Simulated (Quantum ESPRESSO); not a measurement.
The steps of a band-structure calculation for Ga2O3 (C2/m, 10 atoms in the cell) with Quantum ESPRESSO.

Computed with PBEsol, GBRV 1.5 ultrasoft (PBESOL) pseudopotentials (plane waves; Quantum ESPRESSO).

Step 1 (scf):

```fortran
&control
   calculation = 'scf',
   prefix = 'Ga2O3',
   outdir = './out',
   pseudo_dir = './',
   tprnfor = .true.,
   tstress = .true.,
/
&system
   ibrav = 0,
   nat = 10,
   ntyp = 2,
   ecutwfc = 50,
   ecutrho = 250,
   occupations = 'smearing',
   smearing = 'gaussian',
   degauss = 0.00147,
   nbnd = 62,
/
&electrons
   conv_thr = 1.0e-11,
/
ATOMIC_SPECIES
Ga    69.7230  ga_pbesol_v1.4.uspp.F.UPF
O     15.9990  o_pbesol_v1.2.uspp.F.UPF
CELL_PARAMETERS angstrom
   6.114446000    -1.517385000     0.000000000
   6.114446000     1.517385000     0.000000000
  -1.378314000     0.000000000     5.626619000
ATOMIC_POSITIONS crystal
Ga    0.341160000    0.341160000    0.685270000
Ga    0.658840000    0.658840000    0.314730000
Ga    0.909530000    0.909530000    0.205210000
Ga    0.090470000    0.090470000    0.794790000
O     0.503530000    0.503530000    0.743340000
O     0.496470000    0.496470000    0.256660000
O     0.826630000    0.826630000    0.436770000
O     0.173370000    0.173370000    0.563230000
O     0.164500000    0.164500000    0.109150000
O     0.835500000    0.835500000    0.890850000
K_POINTS automatic
5 5 3  0 0 0
```

Step 2 (bands):

```fortran
&control
   calculation = 'bands',
   prefix = 'Ga2O3',
   outdir = './out',
   pseudo_dir = './',
   verbosity = 'high',
/
&system
   ibrav = 0,
   nat = 10,
   ntyp = 2,
   ecutwfc = 50,
   ecutrho = 250,
   occupations = 'smearing',
   smearing = 'gaussian',
   degauss = 0.00147,
   nbnd = 67,
/
&electrons
   conv_thr = 1.0e-11,
   startingwfc = 'random',
   diago_thr_init = 1.0d-6,
   diagonalization = 'cg',
/
ATOMIC_SPECIES
Ga    69.7230  ga_pbesol_v1.4.uspp.F.UPF
O     15.9990  o_pbesol_v1.2.uspp.F.UPF
CELL_PARAMETERS angstrom
   6.114446000    -1.517385000     0.000000000
   6.114446000     1.517385000     0.000000000
  -1.378314000     0.000000000     5.626619000
ATOMIC_POSITIONS crystal
Ga    0.341160000    0.341160000    0.685270000
Ga    0.658840000    0.658840000    0.314730000
Ga    0.909530000    0.909530000    0.205210000
Ga    0.090470000    0.090470000    0.794790000
O     0.503530000    0.503530000    0.743340000
O     0.496470000    0.496470000    0.256660000
O     0.826630000    0.826630000    0.436770000
O     0.173370000    0.173370000    0.563230000
O     0.164500000    0.164500000    0.109150000
O     0.835500000    0.835500000    0.890850000
K_POINTS crystal_b
11
  0.00000000   0.50000000   0.00000000  11  ! X
  0.00000000   0.00000000   0.00000000   6  ! G
  0.00000000   0.00000000  -0.50000000   1  ! Y
  0.00000000   0.50000000  -0.50000000  12  ! L
  0.00000000   0.00000000   0.00000000   7  ! G
 -0.50000000  -0.50000000   0.50000000   1  ! Z
 -0.50000000   0.00000000   0.50000000  12  ! N
  0.00000000   0.00000000   0.00000000   5  ! G
 -0.50000000  -0.50000000   0.00000000   1  ! M
 -0.50000000   0.00000000   0.00000000  11  ! R
  0.00000000   0.00000000   0.00000000   1  ! G
```

Step 3 (bands.x):

```fortran
&bands
   prefix = 'Ga2O3',
   outdir = './out',
   filband = 'bands.dat',
   lsym = .false.,
/
```

Output of bands (abridged):

```
     Atomic positions and unit cell read from directory:
     ./out/Ga2O3.save/

     Message from routine setup:
     using ibrav=0 with symmetry is DISCOURAGED, use correct ibrav instead
     G-vector sticks info
     --------------------
     sticks:   dense  smooth     PW     G-vecs:    dense   smooth      PW
     Sum        1321    1053    311                47043    33635    5399

     bravais-lattice index     =            0
   [... lines left out ...]
     unit-cell volume          =     704.5746 (a.u.)^3
   [... lines left out ...]
   -82.6037 -82.6036 -82.6006 -82.6006  -8.5615  -8.4213  -8.3258  -8.1705
    -7.9189  -7.9091  -3.5880  -3.5856  -3.5533  -3.5375  -3.5131  -3.4645
    -3.4279  -3.3998  -3.3790  -3.3515  -3.2640  -3.1967  -3.1928  -3.1763
    -3.1612  -3.1383  -2.8548  -2.6915  -2.3751  -2.3479   2.1751   2.4761
     2.8444   3.3756   4.0620   4.8972   5.4787   5.6630   5.9473   5.9610
     6.9346   7.2086   7.5784   7.8109   8.3523   8.3978   8.6603   9.0218
    14.6886  15.5939  16.3214  16.5588  17.0742  17.5466  18.9971  19.4674
    20.3315  20.4338  21.0458

          k = 0.2342 0.9436 0.0574 (  4195 PWs)   bands (ev):

   -82.7748 -82.7748 -82.7671 -82.7671 -82.7202 -82.7201 -82.6237 -82.6236
   -82.6036 -82.6035 -82.6006 -82.6005  -8.6270  -8.3993  -8.3163  -8.1741
    -7.9194  -7.9100  -3.5911  -3.5868  -3.5539  -3.5357  -3.5103  -3.4625
    -3.4336  -3.4007  -3.3758  -3.3565  -3.2785  -3.2055  -3.1880  -3.1822
    -3.1644  -3.1343  -2.8452  -2.6997  -2.3977  -2.3567   2.2058   2.5022
     2.7834   3.5293   4.0422   4.9449   5.4640   5.6751   5.9091   6.0754
     6.9360   7.1462   7.6372   7.8233   8.3303   8.4015   8.6332   9.0264
    14.7337  15.6119  16.1077  16.5755  17.2756  17.5845  18.9821  19.3613
    20.3108  20.4584  20.9759

   [... 66 blocks of this kind left out ...]
```

Output of bands.x (abridged):

```
     Reading xml data from directory:

     ./out/Ga2O3.save/

     G-vector sticks info
     --------------------
     sticks:   dense  smooth     PW     G-vecs:    dense   smooth      PW
     Sum        1321    1053    311                47043    33635    5399

     Reading collected, re-writing distributed wavefunctions
     high-symmetry point:  0.2576 1.0380 0.0631   x coordinate   0.0000
     high-symmetry point:  0.0000 0.0000 0.0000   x coordinate   1.0713
     high-symmetry point:  0.0000 0.0000-0.5598   x coordinate   1.6311
     high-symmetry point:  0.2576 1.0380-0.4967   x coordinate   1.6311
     high-symmetry point:  0.0000 0.0000 0.0000   x coordinate   2.8103
     high-symmetry point: -0.5152 0.0000 0.4336   x coordinate   3.4837
     high-symmetry point: -0.2576 1.0380 0.4967   x coordinate   3.4837
     high-symmetry point:  0.0000 0.0000 0.0000   x coordinate   4.6628
     high-symmetry point: -0.5152 0.0000-0.1262   x coordinate   5.1932
     high-symmetry point: -0.2576 1.0380-0.0631   x coordinate   5.1932
     high-symmetry point:  0.0000 0.0000 0.0000   x coordinate   6.2645

     Plottable bands (eV) written to file bands.dat.gnu
     Bands written to file bands.dat

   JOB DONE.
```

The gap along the path is 2.36 eV.

The starting cell comes from a database of computed structures (which also holds hypothetical and non-ambient phases and stackings), without a prior relaxation at this level. Its lattice was rescaled by a random factor within 2.5 % of one.
